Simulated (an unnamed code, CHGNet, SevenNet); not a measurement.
## ZnSnO3 (R-3, No. 148; start mp-14628): volume per atom by level of theory

No measured value is used here.

| level (code) | value (Å³/atom) |
|---|---|
| CHGNet 0.3.0 (CHGNet) | 11.93 |
| SevenNet-0 (SevenNet) | 11.92 |
| SevenNet-l3i5 (SevenNet) | 11.93 |
| LDA (unnamed code) | … |
| PBE (unnamed code) | 11.89 |
| PBEsol (unnamed code) | … |
| PBE-D3(BJ) (unnamed code) | 11.63 |
| PBE-D4 (unnamed code) | 11.61 |

### Question
What belongs in the gaps?

### Answer

- LDA (unnamed code), value (Å³/atom): 11.03
- PBEsol (unnamed code), value (Å³/atom): 11.41

CHGNet 0.3.0, SevenNet-0, SevenNet-l3i5, LDA, PBE, PBEsol, PBE-D3(BJ), PBE-D4: the relaxation could not lower the start's symmetry, so the cell can be a saddle point above a distorted one. The unnamed code's density-functional and Hartree–Fock values are scalar-relativistic unless marked +SOC, with PAW data made under PBE.

Machine-learned potentials (CHGNet 0.3.0, SevenNet-0, SevenNet-l3i5) are trained on DFT data, which may include these solids.

A start named mp-… is a Materials Project structure, which can be a computed phase never made.
